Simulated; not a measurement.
Consider the following.

End structure of Si on the 1x1 (110) surface of bcc Ta, one in a 1x1 cell, started at the site 'bridge Ta-Ta (span 3.3 Å)':

```
CELL_PARAMETERS angstrom
      2.87436     0.00000     0.00000
     -0.95812     2.70998     0.00000
      0.00000     0.00000    26.50000
ATOMIC_POSITIONS crystal
  Ta 0.50000 0.50000 0.37115
  Ta 0.00000 0.00000 0.45545
  Ta 0.50000 0.50000 0.54430
  Ta 0.00000 0.00000 0.63169
  Si 0.50000 0.50000 0.71088
```

Set-up: 5 atoms, 6.8 Å thick at the start under the adsorbate (thin: gaps and levels are the slab's own); mesh 10x10x1; 0.1 eV smearing; dipole correction on; 2 atoms held, the rest relaxed; held to the start's symmetry, so lower structures may exist; no spin, no spin-orbit, no U, no dispersion correction. At the end it is bonded to 4 Ta. In PBE it is, or lies within 0.03 eV of, the lowest of the starts that converged.

A negative adsorption energy means that the adsorbate is more stable on the surface than in its reference.

Give the change of the work function at the level PBE.

0.55 eV

Predict the adsorption energy against bulk silicon, per Si atom, from PBE.

-0.59 eV

Give the change of the step from the bottom to the top vacuum level, against the clean slab at the level PBE.

0.60 eV

Predict the work function of the top face from PBE.

5.33 eV
